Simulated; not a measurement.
Start from PtSe2 in the CdI2 type structure (space group P-3m1, No. 164; a = 3.739 Å, c = 4.635 Å; layered; relaxed with 0.1 eV smearing). Axes: x lies along a and z along c of the hexagonal cell.

Computed with PBEsol-D3(BJ) (PAW; 420 eV plane waves; no spin-orbit coupling).

Base values:

The band gap comes out as zero.

The change: the cell is stretched by 3.00 % along z with no lateral relaxation, atoms relaxed at fixed cell.

### Question
How does this affect the energy relative to the base?

### Answer
The energy increases by 4.3 meV/atom.

### Question
What happens to the stress?

### Answer
The stress (xx, yy, zz, yz, xz, xy; compression positive) is (-1.5, -1.5, -2.3, 0.0, 0.0, 0.0) GPa.

### Question
Predict the new band gap.

### Answer
The band gap remains zero.

### Question
What happens to the largest internal atomic displacement?

### Answer
The largest internal atomic displacement amounts to 0.025 Å.

The cells carry an imposed strain or load. No phonon test of stability was made. The final runs are not spin-polarised. The zero or small gap of PtSe2 can change with the level of theory.
